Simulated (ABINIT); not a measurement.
ABINIT 10.0.3 runs on several systems. Level: DFT, PBE, plane waves, JTH v2.0 PBE PAW. Common settings: task = scf, shiftk = 0×0×0, nstep = 100, tolvrs = 1e-09, diemac = 12, prtwf = 0, prtden = 0, paral_kgb = 1, ranks over k-points and spins (np_spkpt) = 2, ranks over bands (npband) = 1, ranks over FFT planes (npfft) = 1, wfoptalg = 114, nline = 4 (default), iscf = 17 (default), npulayit = 7 (default), diemix = 0.7 (default), dielng = 1.07748 (default), kptopt = 1 (default).

One run each, counts alone.

```csv
no.,system,kind,ecut,pawecutdg,nband,ngkpt,occopt,bandpp,tsmear,cell edges (Å),k-points after symmetry,bands,symmetry operations,layout,SCF iterations
1,"La2O3 (from the phase in space group 164, mp-1968) (O3La2), 5 atoms","compound, bulk",20 Ha,40 Ha,24,4×4×4,1,24,not set,3.9×3.9×6.1,13,24,12,2 ranks,13
2,"SrTiO3 (from the phase in space group 221, mp-5229) (O3TiSr), 5 atoms","compound, bulk",22 Ha,44 Ha,24,6×6×6,1,24,not set,3.9×3.9×3.9,20,24,48,2 ranks,12
3,"SnTe, atoms displaced (from the phase in space group 225, mp-1883), 2 atoms","compound, bulk",15 Ha,30 Ha,16,4×4×4,7,16,0.002 Ha,4.5×4.5×4.5,36,16,1,2 ranks,9
4,"PbO (from the phase in space group 129, mp-19921), 4 atoms","compound, bulk",17.5 Ha,35 Ha,24,6×6×4,7,24,0.002 Ha,4.0×4.0×5.3,30,24,16,2 ranks,11
5,"HfB2 (from the phase in space group 191, mp-1994), 3 atoms","compound, bulk",15 Ha,30 Ha,16,6×6×6,7,16,0.002 Ha,3.1×3.1×3.5,28,16,24,2 ranks,7
6,"TiSi2 (from the phase in space group 63, mp-1077503) (Si4Ti2), 6 atoms","compound, bulk",22 Ha,44 Ha,24,4×4×4,7,24,0.002 Ha,7.0×7.0×3.6,21,24,8,2 ranks,10
7,"TeSe2, atoms displaced (from the phase in space group 5, mp-1217269), 3 atoms","compound, bulk",15 Ha,30 Ha,16,4×4×4,7,16,0.002 Ha,4.6×4.6×5.3,36,16,1,2 ranks,9
```

Changes, each made alone in every run:
A. iscf: 17 (default) → 7 (Pulay mixing of the potential in place of the density; tolvrs then tests the potential's residual in place of the density's, so the counts hold for this setting of tolvrs and not for equal tightness)

Q: Where does each change help in SCF iterations, and where does it hurt (bar: 25 % and three or more)?

A: 
- A helps for no system and costs for 2, 4, 6, 7; within the bar: 1, 3, 5. Ratios by kind (compound, bulk: 1.1 to 1.7).

```json
[
 {"no.": "1", "before": "13", "A (ratio)": "14 (1.1)"},
 {"no.": "2", "before": "12", "A (ratio)": "16 (1.3)"},
 {"no.": "3", "before": "9", "A (ratio)": "11 (1.2)"},
 {"no.": "4", "before": "11", "A (ratio)": "15 (1.4)"},
 {"no.": "5", "before": "7", "A (ratio)": "9 (1.3)"},
 {"no.": "6", "before": "10", "A (ratio)": "17 (1.7)"},
 {"no.": "7", "before": "9", "A (ratio)": "12 (1.3)"}
]
```

Pairs with a ratio agree in their result (bars such as 1.0 meV/atom in energy, 10 meV/Å in forces (largest component), 0.050 GPa in pressure).
